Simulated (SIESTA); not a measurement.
Input and output of a self-consistent single point for MnCuO2 (Cm, 4 atoms in the cell) (SIESTA).

Level of theory: LDA PW92+U, numerical atomic orbitals TZDP, PseudoDojo LDA standard norm-conserving potentials (rewritten from UPF to PSML) in SIESTA.

```
CELL_PARAMETERS angstrom
      2.77368    -1.43915     0.00000
      2.77368     1.43915     0.00000
     -1.41114     0.00000     5.67229
ATOMIC_POSITIONS crystal
  Mn 0.00224 0.00224 0.00881
  Cu 0.50000 0.50000 0.50000
  O  0.59504 0.59504 0.82003
  O  0.40496 0.40496 0.17997
```
Moments meant for the start (each program seeds them in its own way; μB, in the order of the atoms Mn Cu O O): 4.0 0.0 0.0 0.0.

Reference input (self-consistent single point, DFT, LDA PW92+U, numerical atomic orbitals DZP, PseudoDojo LDA standard norm-conserving potentials (rewritten from UPF to PSML)): XC.functional = LDA; XC.authors = PW92; potentials = PseudoDojo LDA standard; PAO.BasisSize = DZP; PAO.EnergyShift = 0.01 Ry; MeshCutoff = 300 Ry; kgrid.MonkhorstPack = 4 4 2; OccupationFunction = MP; OccupationMPOrder = 0; ElectronicTemperature = 100 meV; Spin = polarized; DM.InitSpin = [1 +4.00, 2 +0.00, 3 +0.00, 4 +0.00]. This run's input differs from it in these lines:

```diff
@@ -27,3 +27,3 @@
 XC.authors                   PW92
-PAO.BasisSize                DZP
+PAO.BasisSize                TZDP
 PAO.EnergyShift              0.01 Ry
```

Log, with long lists cut:

```
reinit: Reading from file input.fdf

reinit: System Name: MnCuO2
reinit: System Label: MnCuO2

NOTE on units for spin output:
{S} is the spin magnetic moment, in units of the Bohr magneton,
assuming a g-factor for the electron spin of exactly 2.
The spin magnetic moment is then numerically equal to the charge inbalance,
in units of electrons, between the spin-up and -down channels.

POLgen: Polarization orbital for state 2p
Split-norm parameter is too small, (degenerate 2nd zeta):   0.150000
stopping program

Stopping Program from Node:    0
Stopping Program from Node:    0
```

The program stopped before any SCF iteration, while it built oxygen's basis: TZDP asks for a second d polarization orbital, which could not be split off from the first at the split norm of 0.15.

The starting cell comes from a database of computed structures (which also holds hypothetical and non-ambient phases and stackings), without a prior relaxation at this level. Its lattice was rescaled by up to half a per cent. One atom was moved a little off its site on purpose.
